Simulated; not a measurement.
A periodic model of liquid or glassy (it is in mid-quench) Ge18Se42: The frame is taken from the quench, at a set temperature of 906 K (mean kinetic temperature of the ramp that ends there 913 K), run with the CHGNet potential and a short-range wall. The volume is set by the preparation, not predicted. It is a model cell: composition and starting density were chosen by hand, and all elements were melted together. Levels lie close to the Fermi energy in this frame, and no moments were tried. The stretch lasted under a few ps.

```
CELL_PARAMETERS angstrom
     12.04133     0.00000     0.00000
      0.00000    12.04133     0.00000
      0.00000     0.00000    12.04133
ATOMIC_POSITIONS crystal
  Ge 0.27507 0.44167 0.39736
  Ge 0.38951 0.85978 0.38364
  Ge 0.60110 0.84632 0.63017
  Ge 0.72398 0.29855 0.09423
  Ge 0.29185 0.77193 0.07577
  Ge 0.82685 0.45952 0.44926
  Ge 0.83926 0.86718 0.36949
  Ge 0.28432 0.20531 0.12317
  Ge 0.60600 0.40408 0.89484
  Ge 0.34732 0.68797 0.82634
  Ge 0.12839 0.25339 0.93583
  Ge 0.53841 0.95362 0.18545
  Ge 0.57247 0.23289 0.59464
  Ge 0.95351 0.08707 0.03714
  Ge 0.96052 0.86520 0.62640
  Ge 0.16793 0.74661 0.39707
  Ge 0.89815 0.24045 0.79017
  Ge 0.08677 0.78146 0.89226
  Se 0.88829 0.45621 0.75935
  Se 0.49134 0.43133 0.41567
  Se 0.97877 0.49455 0.29673
  Se 0.65793 0.68666 0.76697
  Se 0.38027 0.86068 0.93511
  Se 0.15303 0.60796 0.59336
  Se 0.54303 0.76486 0.32561
  Se 0.04198 0.35662 0.08107
  Se 0.00501 0.40647 0.61475
  Se 0.09720 0.91994 0.75628
  Se 0.77248 0.95103 0.65966
  Se 0.67951 0.81133 0.16104
  Se 0.38318 0.60096 0.11667
  Se 0.78634 0.54445 0.27956
  Se 0.76636 0.12419 0.93405
  Se 0.58642 0.08754 0.05379
  Se 0.98985 0.00180 0.47022
  Se 0.92519 0.89992 0.96339
  Se 0.56257 0.53290 0.72077
  Se 0.34436 0.57829 0.57263
  Se 0.08783 0.70680 0.07771
  Se 0.74600 0.66602 0.44761
  Se 0.48990 0.23590 0.40114
  Se 0.91086 0.13468 0.22880
  Se 0.78534 0.45555 0.01069
  Se 0.28594 0.26032 0.48672
  Se 0.88584 0.24668 0.51650
  Se 0.15597 0.05202 0.01820
  Se 0.54594 0.99287 0.39386
  Se 0.23718 0.50817 0.20732
  Se 0.88122 0.68571 0.61548
  Se 0.73835 0.18972 0.28418
  Se 0.30966 0.93371 0.20453
  Se 0.48009 0.26687 0.78048
  Se 0.35552 0.33379 0.96978
  Se 0.51438 0.38094 0.09847
  Se 0.18508 0.60814 0.86708
  Se 0.48220 0.05888 0.69703
  Se 0.10922 0.20824 0.74319
  Se 0.38342 0.80893 0.68246
  Se 0.12909 0.27548 0.24185
  Se 0.99608 0.79880 0.27806
```

Method: PBE-D3(BJ), scalar-relativistic without spin-orbit coupling, PAW (unnamed code default set, large-core Se) (plane waves to 420 eV). Sampling: one k-point at (1/4, 1/4, 1/4); Fermi-Dirac width 0.1 eV; no spin polarisation. One k-point is coarse where levels lie close to the Fermi energy, as here: forces can move by some tenths of an eV/Å on a denser mesh.

Q: What static pressure (without the ions' kinetic part) does the frame have on this sampling and cutoff?

A: 0.60 GPa

Q: Give the DFT forces beside those of the CHGNet potential, and the mean absolute difference of the components.

A: 
| atom | Fx | Fy | Fz | Fx CHGNet | Fy CHGNet | Fz CHGNet |
|---|---|---|---|---|---|---|
| Ge1 | 0.98 | 0.30 | 1.43 | 0.42 | -0.09 | 0.80 |
| Ge2 | -1.64 | 0.42 | 0.92 | -1.46 | 0.82 | 0.56 |
| Ge3 | 0.07 | -0.22 | -0.09 | 0.08 | 0.00 | 0.30 |
| Ge4 | -1.19 | -1.66 | 0.51 | -0.67 | -1.77 | 0.24 |
| Ge5 | -0.74 | -0.14 | 1.68 | -0.86 | -0.47 | 1.05 |
| Ge6 | 0.75 | -1.39 | 1.80 | 0.63 | -1.47 | 1.29 |
| Ge7 | -1.10 | 0.71 | 0.34 | -0.17 | 0.62 | 0.62 |
| Ge8 | 1.18 | -0.97 | 0.30 | -0.06 | -0.09 | 0.05 |
| Ge9 | -0.10 | 0.24 | 0.08 | 0.02 | 0.32 | 0.08 |
| Ge10 | 2.41 | 0.02 | -0.01 | 2.21 | 0.46 | 0.19 |
| Ge11 | 1.22 | -0.74 | -0.69 | 0.61 | -0.37 | -0.31 |
| Ge12 | 0.38 | 0.56 | -0.14 | 0.18 | 0.12 | 0.23 |
| Ge13 | 0.77 | -0.72 | 0.44 | -0.04 | -0.46 | 0.57 |
| Ge14 | -0.52 | -0.60 | -0.74 | -0.38 | -0.39 | -0.37 |
| Ge15 | -1.04 | 0.89 | -0.51 | -0.67 | 0.41 | -0.64 |
| Ge16 | -0.52 | -0.56 | 0.37 | -0.36 | -0.45 | 0.62 |
| Ge17 | 0.17 | 0.13 | -0.80 | 0.24 | 0.24 | -0.43 |
| Ge18 | -1.44 | 0.02 | 0.34 | -0.48 | 0.36 | 0.18 |
| Se19 | 0.04 | -0.59 | 0.64 | -0.17 | -0.28 | 0.36 |
| Se20 | 0.38 | 1.21 | -0.43 | 0.01 | 0.31 | -0.10 |
| Se21 | -0.42 | 0.00 | 0.32 | -0.30 | 0.13 | 0.39 |
| Se22 | 0.73 | 1.13 | 0.08 | 0.48 | 0.96 | 0.28 |
| Se23 | 0.09 | 0.27 | -0.42 | 0.61 | 0.63 | -0.77 |
| Se24 | -0.66 | 0.93 | -0.75 | 0.10 | 0.66 | -1.03 |
| Se25 | 1.39 | -2.73 | -0.47 | 1.22 | -1.89 | -0.65 |
| Se26 | -1.26 | 0.70 | 0.12 | -0.22 | 0.19 | -0.34 |
| Se27 | -0.26 | -0.15 | -1.27 | -0.37 | -0.88 | -0.68 |
| Se28 | 1.12 | 0.75 | -0.71 | 0.53 | 0.58 | -0.31 |
| Se29 | 0.39 | 0.57 | 0.29 | 0.13 | 0.23 | 0.12 |
| Se30 | -0.34 | 0.10 | 0.37 | -0.36 | 0.25 | 0.25 |
| Se31 | 0.58 | 0.11 | 0.26 | 0.53 | 0.18 | 0.07 |
| Se32 | -0.66 | 0.41 | -2.79 | -0.30 | 0.44 | -1.49 |
| Se33 | 0.02 | 0.70 | 0.59 | 0.05 | 0.65 | 0.36 |
| Se34 | -0.63 | 0.23 | -0.41 | -0.10 | 0.35 | -0.07 |
| Se35 | 0.11 | -0.70 | 0.55 | -0.38 | -0.75 | 0.19 |
| Se36 | -0.97 | -0.29 | 0.20 | -0.36 | -0.05 | 0.17 |
| Se37 | -0.42 | -0.70 | 0.30 | -0.33 | -0.80 | -0.07 |
| Se38 | -0.20 | -0.15 | -0.80 | -0.24 | -0.21 | -0.48 |
| Se39 | 0.66 | 0.28 | 0.73 | 0.40 | 0.17 | 0.10 |
| Se40 | 0.21 | 0.65 | 0.71 | 0.03 | 0.45 | 0.37 |
| Se41 | -0.83 | -0.82 | -0.07 | -0.47 | -0.14 | -0.04 |
| Se42 | 1.06 | -0.46 | 0.62 | 0.83 | -0.43 | 0.08 |
| Se43 | 0.81 | 1.55 | -0.95 | 0.25 | 0.91 | -0.60 |
| Se44 | -0.38 | -0.66 | -0.48 | 0.13 | 0.28 | -0.33 |
| Se45 | 0.29 | 0.22 | 0.46 | 0.28 | 1.11 | 0.45 |
| Se46 | 0.67 | 0.93 | 0.20 | 0.23 | 0.77 | -0.15 |
| Se47 | 0.47 | 1.10 | -0.11 | -0.02 | 0.18 | -0.18 |
| Se48 | 0.09 | 0.32 | -0.52 | -0.11 | -0.03 | 0.22 |
| Se49 | 0.53 | -0.28 | 0.15 | 0.19 | -0.01 | -0.04 |
| Se50 | -0.72 | 0.44 | 0.17 | -0.74 | 0.55 | -0.23 |
| Se51 | 0.07 | -0.10 | 0.08 | 0.19 | -0.03 | 0.23 |
| Se52 | -0.27 | -0.71 | -0.47 | 0.14 | -0.69 | -0.64 |
| Se53 | -1.03 | -0.35 | 0.29 | -0.70 | -0.08 | 0.43 |
| Se54 | 0.49 | -0.10 | -0.38 | 0.23 | -0.24 | -0.18 |
| Se55 | -1.62 | -1.17 | -0.13 | -1.75 | -2.20 | 0.02 |
| Se56 | 0.29 | 0.59 | -0.25 | 0.48 | 0.72 | -0.42 |
| Se57 | -0.54 | 0.16 | 0.60 | -0.21 | 0.10 | 0.41 |
| Se58 | -0.20 | 0.48 | -1.62 | -0.16 | 0.64 | -0.99 |
| Se59 | -0.22 | 0.05 | 0.33 | 0.31 | -0.33 | 0.15 |
| Se60 | 1.47 | -0.22 | -0.27 | 0.69 | -0.18 | 0.11 |
(forces in eV/Å)
Mean absolute difference 0.320 eV/Å against an r.m.s. DFT component of 0.77 eV/Å.
